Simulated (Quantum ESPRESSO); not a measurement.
Output of a Quantum ESPRESSO run (abridged):

```
     G-vector sticks info
     --------------------
     sticks:   dense  smooth     PW     G-vecs:    dense   smooth      PW
     Sum         949     949    285                22119    22119    3575

     bravais-lattice index     =            1
     lattice parameter (alat)  =       5.4597  a.u.
     unit-cell volume          =     162.7413 (a.u.)^3
     number of atoms/cell      =            2
     number of atomic types    =            2
     number of electrons       =        38.00
     number of Kohn-Sham states=           23
     kinetic-energy cutoff     =     100.0000  Ry
     charge density cutoff     =     400.0000  Ry
     scf convergence threshold =      1.0E-09
     mixing beta               =       0.7000
     number of iterations used =            8  plain     mixing
     Exchange-correlation= PBESOL
                           (   1   4  10   8   0   0   0)

     crystal axes: (cart. coord. in units of alat)
               a(1) = (   1.000000   0.000000   0.000000 )
               a(2) = (   0.000000   1.000000   0.000000 )
               a(3) = (   0.000000   0.000000   1.000000 )

     reciprocal axes: (cart. coord. in units 2 pi/alat)
               b(1) = (  1.000000  0.000000  0.000000 )
               b(2) = (  0.000000  1.000000  0.000000 )
               b(3) = (  0.000000  0.000000  1.000000 )

     ./Zn.upf
     Pseudo is Norm-conserving + core correction, Zval = 20.0
     Using radial grid of 1312 points,  6 beta functions with:

     ./Ni.upf
     Pseudo is Norm-conserving + core correction, Zval = 18.0
     Using radial grid of 1356 points,  6 beta functions with:

     atomic species   valence    mass     pseudopotential
     Zn               20.00    65.38000     Zn( 1.00)
     Ni               18.00    58.69340     Ni( 1.00)

     48 Sym. Ops., with inversion, found

   Cartesian axes

     site n.     atom                  positions (alat units)
         1        Zn     tau(   1) = (   0.5000000   0.5000000   0.5000000  )
         2        Ni     tau(   2) = (   0.0000000   0.0000000   0.0000000  )

     number of k points=    35  Gaussian smearing, width (Ry)=  0.0073
                       cart. coord. in units 2pi/alat
        k(    1) = (   0.0000000   0.0000000   0.0000000), wk =   0.0027435
        k(    2) = (   0.0000000   0.0000000   0.1111111), wk =   0.0164609
        k(    3) = (   0.0000000   0.0000000   0.2222222), wk =   0.0164609
   [... 32 lines left out ...]

     Dense  grid:    22119 G-vectors     FFT dimensions: (  36,  36,  36)

     Initial potential from superposition of free atoms

     starting charge      37.9997, renormalised to      38.0000

     Self-consistent Calculation

     iteration #  1     ecut=   100.00 Ry     beta= 0.70
     Davidson diagonalization with overlap
     ethr =  1.00E-02,  avg # of iterations =  3.0

     total energy              =    -752.72254696 Ry
     estimated scf accuracy    <       0.64694389 Ry

     iteration #  2     ecut=   100.00 Ry     beta= 0.70
     Davidson diagonalization with overlap
     ethr =  1.70E-03,  avg # of iterations =  2.9

     total energy              =    -752.19452762 Ry
     estimated scf accuracy    <       7.83297224 Ry

     iteration #  3     ecut=   100.00 Ry     beta= 0.70
     Davidson diagonalization with overlap
     ethr =  1.70E-03,  avg # of iterations =  3.0

     total energy              =    -753.16403226 Ry
     estimated scf accuracy    <       0.04164864 Ry

   [... 4 blocks of this kind left out ...]

     iteration #  8     ecut=   100.00 Ry     beta= 0.70
     Davidson diagonalization with overlap
     ethr =  1.44E-10,  avg # of iterations =  2.0

     total energy              =    -753.17168317 Ry
     estimated scf accuracy    <       0.00000001 Ry

     iteration #  9     ecut=   100.00 Ry     beta= 0.70
     Davidson diagonalization with overlap
     ethr =  3.25E-11,  avg # of iterations =  2.0

     End of self-consistent calculation

          k = 0.0000 0.0000 0.0000 (  2777 PWs)   bands (ev):

  -108.0383 -85.0989 -62.3471 -62.3471 -62.3471 -45.6206 -45.6206 -45.6206
     7.4313  10.0730  10.0730  10.8649  10.8649  10.8649  15.3878  15.3878
    16.6374  16.6374  16.6374  24.6836  24.6836  24.6836  30.1220

          k = 0.0000 0.0000 0.1111 (  2753 PWs)   bands (ev):

  -108.0382 -85.0987 -62.3479 -62.3471 -62.3471 -45.6231 -45.6204 -45.6204
     7.6644  10.1019  10.1267  10.8427  10.8427  10.8752  15.3740  15.3983
    16.5303  16.5303  16.6279  22.9655  25.0672  25.0672  30.2179

   [... 33 blocks of this kind left out ...]

     the Fermi energy is    17.5391 ev

!    total energy              =    -753.17168318 Ry
     estimated scf accuracy    <          9.2E-10 Ry
     smearing contrib. (-TS)   =      -0.00062325 Ry
     internal energy E=F+TS    =    -753.17105993 Ry

     The total energy is F=E-TS. E is the sum of the following terms:
     one-electron contribution =    -407.97784869 Ry
     hartree contribution      =     223.82137850 Ry
     xc contribution           =     -87.00744397 Ry
     ewald contribution        =    -482.00714577 Ry

     convergence has been achieved in   9 iterations

     Forces acting on atoms (cartesian axes, Ry/au):

     atom    1 type  1   force =     0.00000000    0.00000000    0.00000000
     atom    2 type  2   force =     0.00000000    0.00000000    0.00000000

     Total force =     0.000000     Total SCF correction =     0.000000

          total   stress  (Ry/bohr**3)                   (kbar)     P=      -75.30
  -0.00051187   0.00000000   0.00000000          -75.30        0.00        0.00
   0.00000000  -0.00051187   0.00000000            0.00      -75.30        0.00
   0.00000000   0.00000000  -0.00051187            0.00        0.00      -75.30

   JOB DONE.
```

Problem. Write an input that gives this output.

Solution. Other spellings and defaults could give the same log, and not every line can be read from it. The input that was run (DFT, PBEsol, plane waves, PseudoDojo standard norm-conserving (PBESOL) pseudopotentials):

```fortran
&control
  calculation = 'scf',
  prefix = 'run',
  outdir = './tmp/',
  pseudo_dir = './',
  tprnfor = .true.,
  tstress = .true.,
/
&system
  ibrav = 1,
  celldm(1) = 5.45966444,
  nat = 2,
  ntyp = 2,
  ecutwfc = 100,
  occupations = 'smearing',
  smearing = 'gauss',
  degauss = 0.0073499,
/
&electrons
  conv_thr = 1.0d-9,
/
ATOMIC_SPECIES
Zn    65.3800  Zn.upf
Ni    58.6934  Ni.upf
ATOMIC_POSITIONS angstrom
Zn    1.44456500    1.44456500    1.44456500
Ni    0.00000000    0.00000000    0.00000000
K_POINTS automatic
9 9 9  0 0 0
```

The starting cell comes from a database of computed structures (which also holds hypothetical and non-ambient phases and stackings), without a prior relaxation at this level. Spin polarisation is off. With a pressure of about -8 GPa the cell is away from its equilibrium volume at this level.
